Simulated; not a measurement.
# hypothetical fluorite ZrSe2 with two functionals, strain tensor (xx, yy, zz, yz, xz, xy) = (−0.50, +0.97, +0.43, +0.50, +0.12, +0.02) %

Consider ZrSe$_{2}$ in the fluorite structure (space group Fm-3m, No. 225; a = 6.596 Å; a hypothetical phase, not in the database extracts checked; relaxed with 0.1 eV smearing). Axes: x, y, z lie along the cube axes.

(Cell as relaxed with PBE.)

Levels (PAW): PBE (420 eV, spin-orbit coupling left out); PBEsol (420 eV, no spin-orbit coupling).

Each level relaxes its own structure.

| base | PBE | PBEsol |
|---|---|---|
| volume per atom | 23.91 Å³ | 22.96 Å³ |
| lattice parameter a | 6.596 Å | 6.507 Å |
| band gap | zero | zero |

Modification: the symmetric strain tensor [-0.0050 0.00015 0.0012; 0.00015 0.0097 0.0050; 0.0012 0.0050 0.0043]; the atoms relax in the strained cell.

| quantity | PBE | PBEsol |
|---|---|---|
| stress (xx, yy, zz, yz, xz, xy; compression positive) | (0.1, -1.5, -0.9, 0.0, 0.0, 0.0) GPa | (0.0, -1.5, -1.0, 0.1, 0.0, 0.0) GPa |
| shortest interatomic distance | 2.859 Å | 2.821 Å |
| energy relative to the base (free energy F) | +1.4 meV/atom | +1.3 meV/atom |

PBE's shortest interatomic distance lies 0.038 Å above PBEsol's (1.3 %). Neither level is exact; PBEsol is the comparison here, not a measurement.

Whether these cells are dynamically stable was not tested. The final runs are not spin-polarised.
